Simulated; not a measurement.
A bare TiN wire along [100], square section, 8 atoms a period, relaxed period 4.008 Å, atoms relaxed at each strain.

```
strain  energy (meV a period)  axial force (nN)
------  ---------------------  ----------------
-0.015                  +41.9             -2.33
+0.015                  +38.7             +1.99
```

All values below come from PBE (plane waves to 420 eV, PAW). Mesh 1×1×16. No spin polarisation, so a magnetic state wasn't tested. One-dimensional cell, images about 11 Å apart. An idealised model, cut from the bulk lattice. Symmetry and one short period hold its shape; lower forms weren't sought. Buckling under compression is shut out by symmetry and the short period. Energies are free energies at a Fermi–Dirac width of 0.05 eV, from the unstrained cell.

Problem. Work out the axial stiffness dF/dε in two ways.

Solution. From the forces: (+1.99 − (-2.33))/0.030 = 144 nN. From the energies: (E₊ + E₋)/(ε² c) = 0.0806 eV/(0.015² × 4.008 Å) = 89.4 eV/Å = 143 nN. The two agree to within 1 %.
